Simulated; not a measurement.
# Ni: response to strain

The parent structure is Ni in the fcc (Cu type) structure (space group Fm-3m, No. 225; a = 3.521 Å; ferromagnetic; relaxed with 0.1 eV smearing). Axes: x, y, z lie along the cube axes.

Strains are applied to the cell and any free atomic positions relax; under biaxial strain the out-of-plane vector relaxes too; under stress the whole cell relaxes.

The values are results of PBE (PAW, scalar-relativistic without spin-orbit coupling), not measurements.

Notes on the quantities. energy relative to the base: free energy F; pressure: mean of the normal stresses, compression positive.

```json
[
 {"variant": "base", "space group": "Fm-3m (No. 225)", "volume per atom": "10.91 Å³", "energy relative to the base": "0 meV/atom", "pressure": "0.0 GPa"},
 {"variant": "biaxial strain +2.50 %, plane normal [001], relaxed out of plane", "space group": "I4/mmm (No. 139)", "volume per atom": "11.12 Å³", "energy relative to the base": "+9.4 meV/atom", "pressure": "-3.4 GPa"},
 {"variant": "biaxial strain +2.61 %, plane normal [001], relaxed out of plane", "space group": "I4/mmm (No. 139)", "volume per atom": "11.13 Å³", "energy relative to the base": "+10 meV/atom", "pressure": "-3.6 GPa"},
 {"variant": "biaxial strain −0.80 %, plane normal [110], relaxed out of plane", "space group": "Immm (No. 71)", "volume per atom": "10.80 Å³", "energy relative to the base": "+1.7 meV/atom", "pressure": "2.1 GPa"},
 {"variant": "biaxial strain +0.93 %, plane normal [111], relaxed out of plane", "space group": "R-3m (No. 166)", "volume per atom": "11.05 Å³", "energy relative to the base": "+2.4 meV/atom", "pressure": "-2.4 GPa"},
 {"variant": "uniaxial strain ε_zz = −0.48 %", "space group": "I4/mmm (No. 139)", "volume per atom": "10.86 Å³", "energy relative to the base": "+0.2 meV/atom", "pressure": "1.0 GPa"},
 {"variant": "uniaxial stress, 5 GPa tension along z", "space group": "I4/mmm (No. 139)", "volume per atom": "11.01 Å³", "energy relative to the base": "+5.0 meV/atom", "pressure": "–"},
 {"variant": "tensor shear ε_xy = −0.93 %", "space group": "Immm (No. 71)", "volume per atom": "10.91 Å³", "energy relative to the base": "+1.5 meV/atom", "pressure": "0.1 GPa"},
 {"variant": "uniaxial stress, 2 GPa compression along z", "space group": "I4/mmm (No. 139)", "volume per atom": "10.87 Å³", "energy relative to the base": "+0.9 meV/atom", "pressure": "–"},
 {"variant": "tensor shear ε_xz = −0.16 %", "space group": "Immm (No. 71)", "volume per atom": "10.91 Å³", "energy relative to the base": "0.0 meV/atom", "pressure": "0.0 GPa"}
]
```

Other magnetic orders, which the real material may have, were not ruled out. Beyond what the load breaks, stability against distortions was not tested.
